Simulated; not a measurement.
Consider a (111) superlattice of 4 double layers of ZnSe and 5 of ZnTe (both in the zinc blende type), in-plane lattice that of ZnTe; the cell holds Zn9Se4Te5. The normal points from Zn to the anion along the upright bonds, and slopes are taken in that direction. Offsets are the edge of ZnTe less that of ZnSe.

Computed with PBE (plane waves to 420 eV, PAW). Scalar-relativistic, without spin–orbit coupling; with elements this heavy it can move edges by tenths of an eV. Its k-point mesh 6×6×1, Fermi–Dirac width 0.01 eV.

Predict its period, gap and band alignment.


```
Property                                                                                 Value
-----------------------------------------------------------------------  ---------------------
period                                                                                 30.51 Å
in-plane lattice vector                                                                4.370 Å
strain of bulk ZnSe held on this lattice, in plane and along the normal  +7.80 %, then -4.10 %
PBE gap of the superlattice over the mesh and listed points off it                     0.42 eV
slope of the mean potential energy in ZnSe                                      -2.4 MV/cm × e
slope of the mean potential energy in ZnTe                                      +1.6 MV/cm × e
valence offset, ZnTe less ZnSe (PBE)                                                  +0.42 eV
```
